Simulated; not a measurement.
CsCl-type SrTe (model structure): lattice parameter a by level of theory

No measured value is used here.

```json
[
 {"level (code)": "LDA", "value (Å)": "3.965"},
 {"level (code)": "PBE", "value (Å)": "4.085"},
 {"level (code)": "PBEsol", "value (Å)": "4.014"},
 {"level (code)": "r²SCAN", "value (Å)": "[?]"},
 {"level (code)": "HSE06", "value (Å)": "4.069"}
]
```

Problem. Complete the blanks.

Solution. 
- r²SCAN, value (Å): 4.079

The crystal has a gap at every level here. The k mesh is 6×6×6 for HSE06 and 10×10×10 for the other levels. The program's density-functional and Hartree–Fock values are scalar-relativistic unless marked +SOC, with PAW data made under PBE.

A model structure was made by putting elements into a prototype or built by hand; it is no filed structure, need not be a known phase, and can be a saddle point held by its symmetry.
